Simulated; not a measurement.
Functionals compared on the (111)A surface of zinc-blende GaAs, Ga-terminated, CH3 on every top atom (bottom of the slab: 3 H on 4 bottom sites), in the program (plane waves, PAW). The structure was relaxed with PBE; the other rows are single points on it. Cutoff 420 eV (500 eV for r2SCAN).

Slab: 51 atoms, 14.7 Å thick at the start with caps and adatoms; k 3x3x1, smearing 0.025 eV, dipole-corrected; 8 atoms held, the rest relaxed; held to the start's symmetry, so lower structures may exist; spin-polarised, no spin-orbit, no U. The slab shows no gap on its mesh. The starting moment vanished. It is one candidate, not shown to be the stable structure of the face. These notes are the PBE run's. r2SCAN: The program's check for a lower electronic state was not made.

```tsv
functional	work function of the top face (eV)	rough cost of the single point
PBE	5.11	–
r2SCAN	5.36	about 40 core-minutes (a rough figure)
```

The program is a first-principles code.
